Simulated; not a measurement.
Consider Nb in the bcc (W type) structure (space group Im-3m, No. 229; a = 3.303 Å).

The other end (x = 1) is Zr in the bcc (W type) structure (space group Im-3m, No. 229; a model cell): 22.94 Å³/atom, gap zero; this end may not be an ambient phase.

The values are results of r2SCAN (plane waves to 500 eV, PAW, no spin-orbit coupling), not measurements.

Base values:

* **Shortest interatomic distance**: 2.860 Å

It is then changed as follows: a fraction x = 0.25 of the Nb sites is given to Zr, ordered in a cell of 4 atoms (starting symmetry P4/mmm) and fully relaxed.

Tabulated Pauling electronegativity and covalent radius: Nb 1.60, 1.64 Å; Zr 1.33, 1.75 Å.

Starting cell:

```xyz
4
Lattice="0.0000 -3.3764 0.0000 0.0000 0.0000 -3.3764 6.7528 0.0000 0.0000" Properties=species:S:1:pos:R:3 pbc="T T T"
Nb     0.0000     0.0000     0.0000
Nb     5.0646    -1.6882    -1.6882
Zr     3.3764     0.0000     0.0000
Nb     1.6882    -1.6882    -1.6882
```

Question: Predict the new shortest interatomic distance.

Answer: The shortest interatomic distance decreases by 0.029 Å, from 2.860 Å to 2.831 Å.

Question: What does the calculation give for the mixing energy after the change?

Answer: The mixing energy is +0.03 eV/atom (to 0.01 eV only: unlike meshes or grids).

Each cell is one ordered arrangement of few atoms, which overstates ordering effects compared with a random alloy. Whether these cells are dynamically stable was not tested. All final runs are without spin polarisation. An odd electron count without spin: ZrNb3. This is not the structure that Zr has at room temperature and ambient pressure.

The program is a code for electronic structure.
